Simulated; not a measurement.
**BAs, alloy series**

Take BAs in the zinc blende structure (space group F-43m, No. 216; a = 4.784 Å) as the base.

The other end (x = 1) is BN in the zinc blende structure (space group F-43m, No. 216): 5.88 Å³/atom, gap 5.00 eV.

N replaces a fraction x of As; each row is one arrangement (x, atoms in the cell, starting space group or random), fully relaxed.

Levels (PAW): r2SCAN (500 eV, without spin-orbit coupling); HSE06 (420 eV, scalar-relativistic without spin-orbit coupling).

Band gaps by level, all at the geometries relaxed with r2SCAN:

```json
[
 {"case": "base", "r2SCAN": "1.38 eV", "HSE06": "1.83 eV"},
 {"case": "x(N) = 0.25, 8 atoms, Cm", "r2SCAN": "0.17 eV", "HSE06": "0.72 eV"},
 {"case": "x(N) = 0.333, 6 atoms, Imm2", "r2SCAN": "0.36 eV", "HSE06": "0.90 eV"},
 {"case": "x(N) = 0.5, 8 atoms, Cm", "r2SCAN": "0.36 eV", "HSE06": "0.90 eV"},
 {"case": "x(N) = 0.667, 6 atoms, I-4m2", "r2SCAN": "1.19 eV", "HSE06": "1.70 eV"}
]
```

Single points use the geometry relaxed with r2SCAN. The hybrid gap comes from the SCF mesh plus the semilocal run's edge points and a few special points and is an upper bound. These are small ordered cells, not random alloys; other orderings at the same x differ. No phonon test of stability was made. A zero or small gap of B4As3N can be the functional's error rather than a property of the material.
